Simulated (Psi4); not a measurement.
Psi4 1.11, M06-2X/def2-svp: Cr(S)2(F)(OSiH3) ([F][Cr](=[S])(=[S])[O][SiH3]), 9 atoms. The geometry is a generated start, not checked to be a minimum at this level. M06-2X was made for main-group chemistry and isn't recommended for transition metals; here it serves only to test the grid.

```json
{
  "task": "gradient",
  "method": "m06-2x",
  "basis": "def2-svp",
  "memory": "7 GB",
  "scf_type": "df (default)",
  "guess": "auto, which took SAD (default)",
  "diis_max_vecs": "10 (default)",
  "scf_initial_accelerator": "adiis (default)",
  "e_convergence": "1e-08 (default)",
  "d_convergence": "1e-08 (default)",
  "basis functions (reference run)": "128",
  "grid points (reference run)": "1652094"
}
```

```xyz
9

Cr     0.2929     0.7643     1.3092
S      2.3332     1.0772     1.3480
S     -0.0681    -0.6037     2.8141
F     -0.4187     2.2313     1.8299
O     -0.0810     0.0102    -0.1586
Si    -0.4523    -0.7476    -1.5569
H     -1.6950    -1.4695    -1.2657
H      0.7088    -1.6054    -1.7988
H     -0.6198     0.3431    -2.5211
```
Charge 0, spin multiplicity 1.

Yardstick: the run with dft_radial_points = 200, dft_spherical_points = 974, dft_pruning_scheme = none (default), which is not proven converged either. Each setting ran once; only counts and results are compared.

Settings tried, all else as in the reference:
- dft_radial_points = 75 (default), dft_spherical_points = 302 (default), dft_pruning_scheme = robust
- dft_radial_points = 75 (default), dft_spherical_points = 434
- dft_radial_points = 35, dft_spherical_points = 110
- dft_radial_points = 75 (default), dft_spherical_points = 302 (default), dft_pruning_scheme = treutler
- dft_radial_points = 150, dft_spherical_points = 770
- dft_radial_points = 99, dft_spherical_points = 590, dft_pruning_scheme = robust
- dft_radial_points = 99, dft_spherical_points = 590
- dft_radial_points = 99, dft_spherical_points = 590, dft_pruning_scheme = treutler
- dft_radial_points = 75 (default), dft_spherical_points = 302 (default)
- dft_radial_points = 25, dft_spherical_points = 50

### Question
Sort the settings: which keep to the reference within 1.0 meV/atom in energy, 10 meV/Å in forces (largest component), and which don't?

### Answer
Within it: dft_radial_points = 150, dft_spherical_points = 770. At the edge (between 0.75 and 1.33 times the tolerance): dft_radial_points = 99, dft_spherical_points = 590; dft_radial_points = 99, dft_spherical_points = 590, dft_pruning_scheme = robust. Outside: dft_radial_points = 75 (default), dft_spherical_points = 302 (default); dft_radial_points = 75 (default), dft_spherical_points = 302 (default), dft_pruning_scheme = robust; dft_radial_points = 75 (default), dft_spherical_points = 434; dft_radial_points = 75 (default), dft_spherical_points = 302 (default), dft_pruning_scheme = treutler; dft_radial_points = 99, dft_spherical_points = 590, dft_pruning_scheme = treutler; dft_radial_points = 25, dft_spherical_points = 50; dft_radial_points = 35, dft_spherical_points = 110.

```tsv
setting	grid points	energy against the reference	difference in forces (largest component)
the reference	1652094	—	—
dft_radial_points = 150, dft_spherical_points = 770	983445	+0.025 meV/atom	4.6 meV/Å
dft_radial_points = 99, dft_spherical_points = 590	500021	−0.25 meV/atom	8.8 meV/Å
dft_radial_points = 99, dft_spherical_points = 590, dft_pruning_scheme = robust	350053	−0.27 meV/atom	13 meV/Å
dft_radial_points = 75 (default), dft_spherical_points = 302 (default)	194749	−2.2 meV/atom	160 meV/Å
dft_radial_points = 75 (default), dft_spherical_points = 302 (default), dft_pruning_scheme = robust	133893	−2.0 meV/atom	160 meV/Å
dft_radial_points = 75 (default), dft_spherical_points = 434	279585	−1.9 meV/atom	160 meV/Å
dft_radial_points = 75 (default), dft_spherical_points = 302 (default), dft_pruning_scheme = treutler	107757	−8.8 meV/atom	290 meV/Å
dft_radial_points = 99, dft_spherical_points = 590, dft_pruning_scheme = treutler	261709	−8.0 meV/atom	330 meV/Å
dft_radial_points = 25, dft_spherical_points = 50	10976	−120 meV/atom	1700 meV/Å
dft_radial_points = 35, dft_spherical_points = 110	33697	−170 meV/atom	1000 meV/Å
```

Total energies are compared; such shifts often cancel in part in energy differences. The gradients leave out the derivatives of the grid weights. No test of the SCF solution's stability was run. Also tried and not ranked: dft_radial_points = 50, dft_spherical_points = 194 (possibly another state). The tolerance is a choice made for this comparison.
